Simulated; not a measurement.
```yaml
crystal:
  lattice:
    - [3.86904, 0.00000, 0.00000]
    - [0.00000, 5.46735, 0.00000]
    - [0.00000, 0.00000, 34.58373]
  atoms:
    - { symbol: Si, position: [0.00000, 0.97722, 0.00000] }
    - { symbol: Si, position: [0.50000, 0.21208, 0.00000] }
    - { symbol: Zn, position: [0.50000, 0.47252, 0.05404] }
    - { symbol: S, position: [0.00000, 0.74454, 0.05425] }
    - { symbol: Zn, position: [0.00000, 0.00814, 0.11085] }
    - { symbol: S, position: [0.50000, 0.25329, 0.11309] }
    - { symbol: Zn, position: [0.50000, 0.50528, 0.16794] }
    - { symbol: S, position: [0.00000, 0.75359, 0.16637] }
    - { symbol: Zn, position: [0.00000, 0.00440, 0.22218] }
    - { symbol: S, position: [0.50000, 0.25293, 0.22307] }
    - { symbol: Zn, position: [0.50000, 0.50478, 0.27838] }
    - { symbol: S, position: [0.00000, 0.75350, 0.27789] }
    - { symbol: Zn, position: [0.00000, 0.00450, 0.33345] }
    - { symbol: S, position: [0.50000, 0.25313, 0.33371] }
    - { symbol: Zn, position: [0.50000, 0.50468, 0.38913] }
    - { symbol: S, position: [0.00000, 0.75334, 0.38900] }
    - { symbol: Zn, position: [0.00000, 0.00458, 0.44450] }
    - { symbol: S, position: [0.50000, 0.25320, 0.44456] }
    - { symbol: Zn, position: [0.50000, 0.50463, 0.50000] }
    - { symbol: S, position: [0.00000, 0.75329, 0.50000] }
    - { symbol: Zn, position: [0.00000, 0.00458, 0.55550] }
    - { symbol: S, position: [0.50000, 0.25320, 0.55544] }
    - { symbol: Zn, position: [0.50000, 0.50468, 0.61087] }
    - { symbol: S, position: [0.00000, 0.75334, 0.61100] }
    - { symbol: Zn, position: [0.00000, 0.00450, 0.66655] }
    - { symbol: S, position: [0.50000, 0.25313, 0.66629] }
    - { symbol: Zn, position: [0.50000, 0.50478, 0.72162] }
    - { symbol: S, position: [0.00000, 0.75350, 0.72211] }
    - { symbol: Zn, position: [0.00000, 0.00440, 0.77782] }
    - { symbol: S, position: [0.50000, 0.25293, 0.77693] }
    - { symbol: Zn, position: [0.50000, 0.50528, 0.83206] }
    - { symbol: S, position: [0.00000, 0.75359, 0.83363] }
    - { symbol: Zn, position: [0.00000, 0.00814, 0.88915] }
    - { symbol: S, position: [0.50000, 0.25329, 0.88691] }
    - { symbol: Zn, position: [0.50000, 0.47252, 0.94596] }
    - { symbol: S, position: [0.00000, 0.74454, 0.94575] }
```

Method: PBE (plane waves to 420 eV, PAW). Scalar-relativistic, without spin–orbit coupling; PBE gaps are too small against experiment. Its k-point mesh 6×5×1, Fermi–Dirac width 0.01 eV.

Task: This cell holds two materials in layers. Name them, and give its gap.

Result: A (110) superlattice of 1 layers of Si and 17 of ZnS (Si in the diamond type, ZnS in the zinc blende type), in-plane lattice that of Si; the cell holds Si2Zn17S17.
- strain of bulk ZnS held on this lattice, in plane and along the normal: +0.52 and +0.44 %, then -0.33 %
- PBE gap of the superlattice over the mesh and listed points off it: 1.25 eV
